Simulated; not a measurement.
Ca3CO (model structure, Pm-3m, No. 221, 5 atoms in the cell) was calculated with G0W0@PBEsol (plane waves, hard PAW, contour deformation).

The cell is the one relaxed with PBEsol. Conventional cell: a = 4.4702 Å, b = 4.4702 Å, c = 4.4702 Å, α = 90.00°, β = 90.00°, γ = 90.00°.

One run with a 6×6×6 mesh, response cutoff 100 eV and 373 empty bands, not extrapolated in mesh or basis; no spin–orbit coupling.

Highest filled and lowest empty level by k point (fractions of the reciprocal vectors of the cell (4.470 -0.000 -0.000) (-0.000 4.470 0.000) (0.000 0.000 4.470) Å; eV from the valence maximum of each method):

```
k                  PBEsol filled  PBEsol empty  QP filled  QP empty
-----------------  -------------  ------------  ---------  --------
0 0 0                       0.00          0.29       0.00      0.98
0 0.167 -0.5               -0.85          1.19          …         …
0 0.333 0.333              -0.88          1.70          …         …
0 -0.5 -0.5                -0.98          2.33      -0.89      3.31
0.167 0.167 0.167          -0.92          0.95      -0.87      1.92
0.167 0.333 0.333          -0.97          1.74      -0.95      2.73
0.167 0.333 -0.5           -0.97          1.88      -0.95      2.87
0.333 0.333 0.333          -1.18          1.88      -1.22      2.83
```

Estimate the withheld levels to about 0.1 eV.


- 0 0.167 -0.5, QP filled: -0.76
- 0 0.167 -0.5, QP empty: 2.27
- 0 0.333 0.333, QP filled: -0.79
- 0 0.333 0.333, QP empty: 2.64

Note: the relaxation could raise the start's symmetry but not lower it, so the cell can be a saddle point.

A model structure was made by putting elements into a prototype or built by hand; it is no filed structure, need not be a known phase, and can be a saddle point held by its symmetry.

The program is an electronic-structure code.
